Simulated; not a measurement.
CsCl-type LiCl (model structure), treated with PBE (plane waves, PAW).

Numerical settings: plane-wave cutoff 500 eV, 10×10×10 k mesh, gaussian smearing 0.02 eV, scalar-relativistic PAW data made under PBE.

Cell (relaxed at this level):

```xyz
2
Lattice="3.2806 0.0000 0.0000 0.0000 3.2806 0.0000 0.0000 0.0000 3.2806" Properties=species:S:1:pos:R:3 pbc="T T T"
Li     0.0000     0.0000     0.0000
Cl     1.6403     1.6403     1.6403
```

### Question
What does this level give for the band gap?

### Answer

* **band gap**: 4.39 eV (on the SCF k mesh)

Note: the relaxation could raise the start's symmetry but not lower it, so the cell can be a saddle point.

Cost on a shared machine: about 6 core-seconds (a rough figure).

A model structure was made by putting elements into a prototype or built by hand; it is no filed structure, need not be a known phase, and can be a saddle point held by its symmetry.
